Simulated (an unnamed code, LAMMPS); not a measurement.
Crystalline C, 1000 atoms, one frame of classical dynamics at 1500 K, cell scaled from the potential's lattice parameter to the PBE one and held. Cell 17.86 × 17.86 × 17.86 Å, C1000, 1000 atoms. Prepared with Erhart-Albe potential (SiC_Erhart-Albe.tersoff) run with LAMMPS: 30 ps at 1500 K at fixed volume, last frame. The 60 atoms nearest one atom, with forces from PBE, support functions at accuracy medium on the grid of 420 eV (unnamed code) on the whole cell:

```csv
x (Å),y,z,Fx (eV/Å),Fy,Fz
0.000,0.000,0.000,0.88,-2.28,1.01
0.910,0.814,-0.900,0.08,1.96,2.49
-0.827,-1.025,-0.799,-2.69,2.59,-0.80
-0.922,0.930,0.889,-0.39,-3.43,-0.75
0.933,-0.961,0.939,-0.46,0.56,-1.09
1.855,-0.058,-1.597,-1.45,-2.34,-4.88
-1.756,-0.070,1.719,-1.24,0.14,3.23
0.012,1.743,-1.743,-0.72,0.29,0.56
-1.804,-0.072,-1.696,-0.31,-1.46,0.83
1.818,1.682,0.050,-2.12,1.13,-0.52
-0.122,1.762,1.775,5.23,-0.93,1.18
-0.054,-1.856,-1.710,5.13,-0.09,-1.08
1.809,-0.041,1.773,-2.02,-1.59,0.26
-1.816,1.769,0.023,-0.07,-0.24,1.16
0.029,-1.790,1.819,-0.96,-3.21,-0.97
-1.686,-1.942,0.044,-2.22,0.49,0.70
1.897,-1.975,0.090,-4.11,4.53,-3.25
-0.956,0.795,-2.543,3.54,0.21,-1.97
0.957,-0.949,-2.556,-1.67,-0.69,-2.02
-0.862,2.665,-0.790,-1.29,-2.20,-1.59
0.900,2.607,0.934,-0.26,0.99,-0.25
2.650,0.789,0.924,2.15,0.49,-2.66
0.851,0.874,2.657,0.76,-1.96,-0.05
-2.762,0.755,-0.762,2.39,1.72,-1.69
-2.624,-1.040,0.924,0.06,-0.85,1.07
-0.914,-0.942,2.680,1.68,-0.27,-0.42
2.724,-1.011,-0.805,0.41,-0.15,-0.52
0.967,-2.748,-0.924,-0.64,0.05,2.21
-0.809,-2.830,0.899,-0.42,3.03,0.15
0.017,-0.095,-3.486,0.89,0.82,-1.16
-3.505,-0.182,0.175,-2.76,3.06,-3.58
-0.015,3.547,0.095,-0.09,-1.46,-0.16
0.051,-0.164,3.547,-0.04,3.45,0.74
0.090,-3.620,-0.027,-1.03,-2.36,0.70
3.679,-0.094,-0.048,-3.44,-1.06,3.52
2.584,-1.068,2.570,1.83,1.20,3.24
2.676,0.754,-2.617,-0.25,1.66,-0.31
2.692,2.599,-0.814,-2.15,-0.60,-3.08
-2.641,-0.981,-2.603,-0.41,-0.02,-1.44
-0.889,2.575,2.721,-1.48,-0.45,1.88
0.842,2.711,-2.641,2.43,-4.06,1.52
-2.697,0.830,2.669,2.17,-0.25,1.75
-0.841,-2.750,-2.615,-1.34,1.65,-1.50
-2.642,2.725,0.961,-1.24,-3.00,0.78
0.809,-2.757,2.710,1.05,-2.11,-0.33
-2.664,-2.830,-0.775,0.56,1.82,-2.58
2.705,-2.839,0.852,1.60,-2.40,3.29
-1.718,1.611,-3.495,-1.92,2.94,-0.15
-1.811,3.420,-1.692,1.44,3.14,-0.19
1.734,1.716,-3.486,1.24,-0.23,-0.62
3.527,1.699,1.694,1.63,0.84,2.91
3.488,1.734,-1.776,2.11,-2.36,1.08
-1.733,3.452,1.938,-4.46,2.41,-0.58
-3.519,-1.875,-1.684,-0.65,-1.09,-1.27
1.771,1.738,3.548,0.15,0.53,-1.18
1.770,3.541,-1.778,0.83,-1.30,2.42
-3.612,1.709,-1.700,0.54,-2.01,-0.55
-3.485,1.785,1.879,-2.83,-0.15,-0.67
1.669,-1.929,3.541,4.39,-0.18,0.67
-1.774,1.615,3.648,1.83,3.07,-1.30
```
